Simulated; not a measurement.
Base system: GaN in the zinc blende structure (space group F-43m, No. 216; a = 4.4981 Å). Axes: x, y, z lie along the cube axes.

All numbers come from PBEsol (plane waves to 420 eV, PAW, without spin-orbit coupling).

One thing is altered: every lattice vector is stretched by 1.00 %; the atoms relax in the strained cell.

Problem. Predict the stress tensor and what it implies for the stiffness.

Solution. Stress of the strained cell less that of the base (GPa, compression positive):
```
  -5.26    0.00    0.00
   0.00   -5.26    0.00
   0.00    0.00   -5.26
```

Then B = −ΔP/(ΔV/V₀) with ΔV/V₀ = 0.0303 gives secant stiffness values (nonlinear terms included at this strain): B ≈ 174 GPa.

As a check, the harmonic strain energy −½ V₀ Δσ:ε is 5.6 meV/atom; the computed energy rise is 5.8 meV/atom.

No phonon test of stability was made. This is not the structure that GaN has at room temperature and ambient pressure.

The program is an electronic-structure code.
